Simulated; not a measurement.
How a calculation on a (100) slab of ZnO (cut from a parent of space group no. 186; 12 atoms in the cell) responds to its settings

```xyz
12
Lattice="3.2799 0.0000 0.0000 0.0000 5.2546 0.0000 0.0000 0.0000 23.5040" Properties=species:S:1:pos:R:3 pbc="T T T"
Zn     1.3666     2.6273     9.8760
Zn     1.3666     0.0000     8.0000
Zn     3.0065     2.6273    12.6900
Zn     3.0065     0.0000    10.8140
Zn     1.3666     2.6273    15.5040
Zn     1.3666     0.0000    13.6280
O      1.3666     1.9916     8.0000
O      1.3666     4.6189     9.8760
O      3.0065     1.9916    10.8140
O      3.0065     4.6189    12.6900
O      1.3666     1.9916    13.6280
O      1.3666     4.6189    15.5040
```

Base run A: PBE, self-consistent single point.

Its settings: kpoints.mp_grid.grid = 7 4 1; hamiltonian.xc = pbe; hamiltonian.pseudopotentials = {kind: paw} (the program's default PAW files); scf.occupations.method = cold; scf.occupations.width = 0.136 eV; efield.axis = 3; efield.dipole_correction = true.

The starting cell comes from a database of published, mostly measured structures (it also holds non-ambient and calculated ones), without a prior relaxation at this level. The slab is cut from that crystal, and its faces are unrelaxed. The cut runs through the denser set of bonds and leaves each surface atom with two neighbours; the usual nonpolar face of this orientation leaves three and has a gap. Its lattice was rescaled in the plane by a random factor within 2.5 % of one. Spin polarisation is off, though cut faces can carry moments; the slab shows no gap. In the base run, forces exceed 1 eV/Å.

ΔF is the free energy per atom less that of run A. 

```tsv
run	change	ΔF (meV/atom)	largest force (eV/Å)	iterations
A	base	0.00	2.250	9
B	scf.algorithm: default → direct_min	0.00	2.250	12
C	scf.eigensolver.kind: default (the program chose band_cg) → davidson	0.00	2.250	9
D	basis.precision: default → f64	0.00	2.250	9
E	scf.self_checks: default → high	0.00	2.250	9
```

Runs B, C, D, E ended on the same solution as A (within 1 meV/atom). The fewest iterations to that state were 9 (A, C, D, E); the most were 12.

Keys are those of the program.
